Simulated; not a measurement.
# Ba: energy against strain

Ba (bcc, Im-3m, 58.175 Å³/atom at rest) under an equal strain ε in the (001) plane with the normal axis free, as in a coherent film. PBEsol in a plane-wave DFT program (PAW, default set), 420 eV, 19×19×19 Γ-centred mesh, Fermi-Dirac smearing 0.10 eV; ions are relaxed within the symmetry of each cell.

Here s stands for strain and y for E less E0.

```csv
strain (%),E less E0 (meV/atom)
-3.00,?
-1.50,0.88
-1.00,0.38
-0.50,0.09
0.00,0.00
0.50,0.14
1.00,0.49
1.50,1.06
```

Taking a parabola for y over the 7 complete rows: Least squares gives y = 0.005 + 0.0579·s + 0.4290·s². Residuals (row less fit): -0.003, 0.004, 0.007, -0.005, -0.001, -0.002, 0.003; standard error 0.005 (degrees of freedom: 4). Twice the quadratic coefficient over the volume, 2 × 0.4290 meV × 10⁴ × 0.1602 / 58.175 Å³, is twice the biaxial elastic modulus of this plane = about 24 GPa.

What does the fit predict for y at s = -3.00, and how far is the calculated value from it?

y = 0.005 + 0.0579 × (-3.0) + 0.4290 × (-3.0)² = 3.692 meV/atom. The calculation gives 3.62 meV/atom, 0.072 meV/atom below the prediction (2.0 % of the range of y in the table). The row lies outside the fitted rows, so this is an extrapolation. The fitted rows scatter only by rounding.

One order more, fitted to all 13 runs of the series, follows each within 0.01, so the miss is the next term of a smooth law. In a metal these values are sensitive to mesh and smearing; energies are taken to zero smearing, stresses follow the free energy. Rows are the converged runs of the series near zero and its far end; series whose fitted rows scatter by over a few per cent of the range, as at a crossing or softening among them, aren't shown in this form. Most that stay on the fit to the last digits aren't either.
